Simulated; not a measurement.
An input (Kohn–Sham DFT with the HSE06 functional, run with PAW and 420 eV plane waves, without spin-orbit coupling):

Input:
```yaml
crystal:
  lattice:
    - [4.2841957026, 0, 0]
    - [-2.1420978513, 3.7102223133, 0]
    - [0, 0, 5.6208097015]
  atoms:
    - { symbol: Ba, position: [0.3333333333, 0.6666666667, 0.25] }
    - { symbol: Ba, position: [0.6666666667, 0.3333333333, 0.75] }
    - { symbol: F, position: [0, 0, 0.5] }
    - { symbol: F, position: [0, 0, 0] }
    - { symbol: F, position: [0.6666666667, 0.3333333333, 0.25] }
    - { symbol: F, position: [0.3333333333, 0.6666666667, 0.75] }
basis: { ecutwfc: 420, ecutrho_ratio: 4, xc_grid: 2, fft_grid_basis: typed }
kpoints: { mp_grid: { grid: [6, 6, 4] } }
hamiltonian:
  xc: hse06
  dispersion: none
  pseudopotentials: { kind: paw }
scf: { occupations: { method: fermi_dirac, width: 0.01 } }
output: { eigenvalues: true, eigenstates: { kpoints: [[0, 0, 0], [0.333333, 0.333333, 0], [0.5, 0, 0]] } }
```

Q: Which symmetry and how many k-points will the program report, and about how many plane waves at Γ?

A: Space group P63/mmc (ITA 194) with 24 operations, k-points 21 of 144, and 1741 plane waves at Γ.

Single points use the geometry relaxed with PBEsol. HSE06 gaps are upper bounds (no full band path). Load acts through the strain it causes; cell and atoms are relaxed under it. No phonon test of stability was made. Competing high-pressure phases were not computed. The cell was made from BaF$_{2}$ (space group P6_3/mmc, No. 194; a cell from a computed database, its experimental status unchecked) by this change: pressure 7.5 GPa.
